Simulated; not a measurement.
A structure of (MgO)7/(ScN)7 rock salt (110) superlattice on ScN off equilibrium:

```
CELL_PARAMETERS angstrom
      3.19008     0.00000     0.00000
      0.00000     4.51134     0.00000
      0.00000     0.00000    21.19677
ATOMIC_POSITIONS crystal
  Mg 0.00000 0.00000 0.00000
  O  0.00000 0.50000 0.00000
  Mg 0.50000 0.50000 0.06761
  O  0.50000 0.00000 0.06761
  Mg 0.00000 0.00000 0.13522
  O  0.00000 0.50000 0.13522
  Mg 0.50000 0.50000 0.20282
  O  0.50000 0.00000 0.20282
  Mg 0.00000 0.00000 0.27043
  O  0.00000 0.50000 0.27043
  Mg 0.50000 0.50000 0.33804
  O  0.50000 0.00000 0.33804
  Mg 0.00000 0.00000 0.40565
  O  0.00000 0.50000 0.40565
  Sc 0.50000 0.50000 0.47708
  N  0.50000 0.00000 0.47708
  Sc 0.00000 0.00000 0.55232
  N  0.00000 0.50000 0.55232
  Sc 0.50000 0.50000 0.62757
  N  0.50000 0.00000 0.62757
  Sc 0.00000 0.00000 0.70282
  N  0.00000 0.50000 0.70282
  Sc 0.50000 0.50000 0.77807
  N  0.50000 0.00000 0.77807
  Sc 0.00000 0.00000 0.85332
  N  0.00000 0.50000 0.85332
  Sc 0.50000 0.50000 0.92857
  N  0.50000 0.00000 0.92857
```

These are PBE (plane waves to 420 eV, PAW) values and carry that method's errors. Spin–orbit coupling is left out. Its k-point mesh 10×7×2, Fermi–Dirac width 0.01 eV.

Question: What forces act on the atoms (eV/Å, in the order given), and what is the pressure?

Answer: 
```
atom     Fx     Fy      Fz
----  -----  -----  ------
Mg1   0.000  0.000  -0.691
O2    0.000  0.000   0.267
Mg3   0.000  0.000   0.218
O4    0.000  0.000   0.245
Mg5   0.000  0.000  -0.020
O6    0.000  0.000  -0.073
Mg7   0.000  0.000   0.000
O8    0.000  0.000   0.000
Mg9   0.000  0.000   0.020
O10   0.000  0.000   0.073
Mg11  0.000  0.000  -0.218
O12   0.000  0.000  -0.245
Mg13  0.000  0.000   0.691
O14   0.000  0.000  -0.267
Sc15  0.000  0.000   1.065
N16   0.000  0.000   0.383
Sc17  0.000  0.000  -0.430
N18   0.000  0.000  -0.357
Sc19  0.000  0.000   0.088
N20   0.000  0.000   0.106
Sc21  0.000  0.000   0.000
N22   0.000  0.000   0.000
Sc23  0.000  0.000  -0.088
N24   0.000  0.000  -0.106
Sc25  0.000  0.000   0.430
N26   0.000  0.000   0.357
Sc27  0.000  0.000  -1.065
N28   0.000  0.000  -0.383
```

Pressure: -3.49 GPa.
